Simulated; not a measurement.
**MgSe: response to strain**

Base system: MgSe in the rock salt structure (space group Fm-3m, No. 225).

```yaml
crystal:
  lattice:
    - [0.00000, 2.75402, 2.75402]
    - [2.75402, 0.00000, 2.75402]
    - [2.75402, 2.75402, 0.00000]
  atoms:
    - { symbol: Mg, position: [0.00000, 0.00000, 0.00000] }
    - { symbol: Se, position: [0.50000, 0.50000, 0.50000] }
```

Cartesian axes are those of the cell as printed.

Strains are applied to the cell and any free atomic positions relax.

The values are results of PBE, scalar-relativistic without spin-orbit coupling, not measurements.

| uniaxial strain ε_zz (%) | band gap (eV) |
|---|---|
| 0 | 1.77 |
| 0.5 | 1.74 |
| 1 | 1.71 |
| 1.5 | 1.68 |
| 2 | ? |
| 2.5 | 1.62 |
| 3 | 1.60 |

Problem. Fit E_g = E₀ + Dε (ε in %) to the rows shown and predict the withheld row.

Solution. Least squares on the printed values gives E₀ = 1.77 eV, D = -57.6 meV per % of strain (largest residual 0.00 eV); this predicts 1.65 eV, and the run gives 1.65 eV, in agreement.

No phonon test of stability was made.
